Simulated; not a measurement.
**Bare Nb wire along [111], 19 atoms a period**

Calculation: PBE (plane waves to 420 eV, PAW). Mesh 1×1×22. No spin polarisation, so a magnetic state wasn't tested. One-dimensional cell, images about 11 Å apart. An idealised model, cut from the bulk lattice. Only distortions within the start's symmetry and period were free. Values not marked SOC lack spin–orbit coupling. Buckling under compression is shut out by symmetry and the short period.

```
Item                                                           Result
-----------------------------------------------  --------------------
period along the axis (19 atoms)                              2.731 Å
largest distance between nuclei across the axis               10.53 Å
energy over the bulk Nb                                 +788 meV/atom
PBE gap                                          none (under 0.01 eV)
work function (PBE)                                           4.02 eV
axial stiffness dF/dε                                          186 nN
```

```yaml
crystal:
  lattice:
    - [22.00000, 0.00000, 0.00000]
    - [0.00000, 20.50000, 0.00000]
    - [0.00000, 0.00000, 2.73086]
  atoms:
    - { symbol: Nb, position: [0.26071, 0.50000, 0.69312] }
    - { symbol: Nb, position: [0.31524, 0.38552, 0.99999] }
    - { symbol: Nb, position: [0.31524, 0.61448, 0.99999] }
    - { symbol: Nb, position: [0.38035, 0.27760, 0.30688] }
    - { symbol: Nb, position: [0.37707, 0.50000, 0.34285] }
    - { symbol: Nb, position: [0.38035, 0.72240, 0.30688] }
    - { symbol: Nb, position: [0.43853, 0.38574, 0.65716] }
    - { symbol: Nb, position: [0.43853, 0.61426, 0.65716] }
    - { symbol: Nb, position: [0.50000, 0.27104, 0.00000] }
    - { symbol: Nb, position: [0.50000, 0.50000, 0.00000] }
    - { symbol: Nb, position: [0.50000, 0.72896, 0.00000] }
    - { symbol: Nb, position: [0.56147, 0.38574, 0.34284] }
    - { symbol: Nb, position: [0.56147, 0.61426, 0.34284] }
    - { symbol: Nb, position: [0.61965, 0.27760, 0.69312] }
    - { symbol: Nb, position: [0.62293, 0.50000, 0.65715] }
    - { symbol: Nb, position: [0.61965, 0.72240, 0.69312] }
    - { symbol: Nb, position: [0.68476, 0.38552, 0.00001] }
    - { symbol: Nb, position: [0.68476, 0.61448, 0.00001] }
    - { symbol: Nb, position: [0.73929, 0.50000, 0.30688] }
```
